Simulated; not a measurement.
Step 2 of the relaxation of Sn on the Si site + C vacancy in 3C silicon carbide, charge +2: positions (Å) and forces (eV/Å). These are PBE, PAW (plane waves to 420 eV) values and carry that method's errors. 2×2×2 shifted k-points, no spin polarisation. The relaxation began from the geometry relaxed at the charge before, with small random moves.

```
63
Lattice="8.7600 0.0000 0.0000 0.0000 0.0000 -8.7600 0.0000 8.7600 0.0000" Properties=species:S:1:pos:R:3:forces:R:3 pbc="T T T"
Sn     0.2260    -0.2308    -0.2143   -0.4478    0.4448    0.4401
Si     0.0048     2.2232    -2.2028   -0.5415    0.0452   -0.3039
Si     2.2287     2.2263     0.0290   -0.0863   -0.1836   -0.1555
Si     2.2866     0.1407    -2.2744    0.4442   -0.1926   -0.6579
C      1.1037     3.2677    -1.0907    0.1207    0.2585    0.1413
C      1.0757     1.1188    -3.3153    0.2343   -0.3021    0.6088
C      3.3195     1.1090    -1.0689   -0.4348   -0.2380    0.0556
C      3.2822     3.2949    -3.2771   -0.0469    0.0167    0.1709
Si     0.0121     4.3475     0.0167   -0.3468   -0.2522   -0.1767
Si    -0.1412     6.4752    -2.2984   -0.2179   -0.6908    0.0286
Si     2.2903     6.4749     0.1639    0.1943   -0.6425   -0.0049
Si     2.1808     4.3786    -2.1833    0.2680   -0.2412    0.2538
C      1.1024     5.4648    -3.2727   -0.1319    0.7172    0.2158
C      3.2870     5.4887    -1.0845   -0.6358    0.1675    0.0078
C      3.2846     7.6380    -3.2857   -0.3760    0.6223    0.7352
Si     0.0119     0.0154    -4.4189   -0.4703   -0.2634    0.2747
Si     0.0064     2.1827    -6.5872   -0.0526   -0.1655    0.4823
Si     2.2081     2.2107    -4.3867    0.2037    0.0986   -0.1558
Si     2.2163     0.0032    -6.5321    0.2225    0.2665    0.3825
C      1.0975     3.2810    -5.4661   -0.0985    0.0628   -0.0073
C      1.2126     1.1439    -7.5983   -0.0086   -0.1153   -0.3528
C      3.3124     1.1125    -5.4483   -0.2860   -0.3304   -0.1755
C      3.3020     3.2965    -7.6523    0.1004    0.0900    0.0534
Si    -0.0091     4.3698    -4.3776   -0.2724   -0.1942   -0.2562
Si    -0.0309     6.5335    -6.5378    0.3397   -0.0124    0.5775
Si     2.1933     6.5787    -4.3753   -0.2755   -0.2450   -0.3586
Si     2.2040     4.3617    -6.5433    0.3045   -0.1947    0.2918
C      1.0894     7.6710    -5.4715    0.1769   -0.4093   -0.1543
C      1.0666     5.4253    -7.6122    0.3482    0.7933   -0.6724
C      3.2868     5.4722    -5.4599   -0.1621    0.1378   -0.0143
C      3.3257     7.6669    -7.6160   -0.6416    0.2228   -0.5365
Si     4.4059    -0.0156     0.0152    0.2672    0.1229   -0.1303
Si     4.3956     2.2040    -2.1991    0.1651    0.1864   -0.1691
Si     6.5931     2.1690    -0.0187   -0.4136    0.2479    0.6392
Si     6.5486    -0.0005    -2.2055   -0.5291    0.2833   -0.2382
C      5.4772     3.2831    -1.0834   -0.1123    0.0169   -0.0754
C      5.4600     1.1068    -3.3022    0.1457   -0.2903    0.2990
C      7.6024     1.1471    -1.1971    0.6567   -0.3027   -0.2313
C      7.6520     3.3017    -3.2977    0.2909   -0.1774    0.1810
Si     4.3845     4.3741     0.0164    0.2362   -0.2250    0.2446
Si     4.3874     6.5733    -2.1711    0.0837   -0.1278   -0.2728
Si     6.5381     6.5122     0.0227   -0.1861    0.4257   -0.0208
Si     6.5578     4.3679    -2.1934   -0.3894   -0.3910   -0.4015
C      5.4763     7.6504    -1.1026    0.2187    0.0729    0.4483
C      5.4636     5.4714    -3.2727    0.0583    0.1445    0.1019
C      7.6216     5.4208    -1.0680    1.0438    0.7820   -0.1092
C      7.6275     7.6771    -3.3084    0.8053    0.1825    0.1944
Si     4.3871     0.0132    -4.3783    0.1855    0.0724   -0.1794
Si     4.3997     2.1879    -6.5619    0.0418    0.0624   -0.0041
Si     6.5694     2.1868    -4.3906    0.0038    0.1054    0.0509
Si     6.5772    -0.0001    -6.5880    0.1462   -0.2344    0.4500
C      5.4756     3.2853    -5.4669    0.0043   -0.0389   -0.0411
C      5.4930     1.0809    -7.6577   -0.1005    0.1762   -0.3821
C      7.6659     1.0911    -5.4772    0.1004    0.0441   -0.3494
C      7.6732     3.2600    -7.6569   -0.0582    0.1527   -0.3103
Si     4.3838     4.3807    -4.3724    0.0161   -0.1037   -0.0386
Si     4.3943     6.5559    -6.5436    0.3189   -0.4289    0.3638
Si     6.5493     6.5568    -4.3822   -0.2556   -0.3284   -0.2727
Si     6.5716     4.3594    -6.5600   -0.0555   -0.0801    0.0135
C      5.4729     7.6639    -5.4677    0.0310    0.1153   -0.0033
C      5.4598     5.4504    -7.6426   -0.0442   -0.0182   -0.0932
C      7.6513     5.4530    -5.4528    0.1219    0.0553    0.0971
C      7.6183     7.5377    -7.6002   -0.2217    0.2262   -0.4983
```

The cell's energy here lies 0.30 eV above the relaxed end, reached after 5 steps.
